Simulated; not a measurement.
A computed series for TaS2: pressure series

Consider TaS$_{2}$ in the CdI2 type structure (space group P-3m1, No. 164; a = 3.367 Å, c = 5.955 Å; layered, stacked along the Cartesian z axis).

Cell and atoms are relaxed at each pressure.

Method: r2SCAN+rVV10, PAW, cutoff 500 eV, no spin-orbit coupling, earlier PAW set.

Candidates:
(a) pressure 3 GPa
(b) pressure 75 GPa
(c) pressure 30 GPa
(d) pressure 7 GPa

Before the change:

The c/a ratio is 1.768.

### Question
Order them by c/a ratio, lowest first.

### Answer
(c) pressure 30 GPa (1.647), (b) pressure 75 GPa (1.669), (d) pressure 7 GPa (1.685), (a) pressure 3 GPa (1.715)

Load acts through the strain it causes; cell and atoms are relaxed under it. No phonon test of stability was made. No other phases were tried under pressure. All final runs are without spin polarisation. An odd electron count without spin: TaS2.
